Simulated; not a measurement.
Consider NaF in the rock salt structure (space group Fm-3m, No. 225; a = 4.701 Å). Axes: x, y, z lie along the cube axes.

Level of theory: plane-wave PAW DFT at the PBE level (unnamed code 420 eV), spin-orbit coupling left out.

For the base:

| Item | Value |
|---|---|
| Pressure | 0.00 GPa |

Now apply this change: the cell is stretched by 1.00 % along z with no lateral relaxation; the atoms relax in the strained cell.

Q: How does this affect the energy relative to the base and pressure?

A: The energy goes up by 0.4 meV/atom; the pressure (mean of the normal stresses, compression positive) goes from zero to -0.42 GPa.

Whether these cells are dynamically stable was not tested.
